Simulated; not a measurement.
SiO2 under load (space group P4_2/mnm), PBEsol, rigid bands. Condition of this run: biaxial strain xx = yy = -3 %, z clamped. Band gap 6.26 eV, N_c = 1.10e19 cm⁻³ and N_v = 3.23e19 cm⁻³ at 300 K, conductivity masses along x (a = (4.07, 0.00, 0.00) Å; b = (0.00, 4.07, 0.00) Å; c = (0.00, 0.00, 2.68) Å) of 0.654 mₑ (electrons) and 1.09 mₑ (holes). Take k_BT = 0.02585 eV.

Task: A film of it is 5 nm thick, with its normal along the direction named. Estimate the confinement energies in an infinite well.

Result: ħ²π²/(2m t²) = 0.376 eV·nm²/(m/mₑ × t²) gives 23.0 meV for electrons and 13.8 meV for holes, so the gap would widen to about 6.30 eV. Finite barriers and nonparabolic bands lower this, and with several valleys or bands the heaviest mass along the normal sets the lowest level, not this average.

Task: What thermal injection velocity √(2k_BT/πm) limits a ballistic channel along the direction named?

Result: 6.65e6 cm/s for electrons and 5.15e6 cm/s for holes, a ratio of √(m_h/m_e) = 1.29, for dilute carriers.

Task: Find the intrinsic carrier density and the intrinsic Fermi level.

Result: n_i = √(N_c N_v) exp(−E_g/2k_BT) = 1.88e19 × exp(−121.07) = 4.9e-34 cm⁻³. The level lies (k_BT/2) ln(N_v/N_c) = 14 meV from mid-gap (positive towards the conduction band). Each 0.1 eV added to the gap lowers n_i by a factor of 6.9.

Rigid bands with the computed gap; masses take one relaxation time for all states. Spin-orbit coupling is left out; where it splits the top of the valence band, N_v and the p-type Seebeck coefficient come out somewhat high without it.
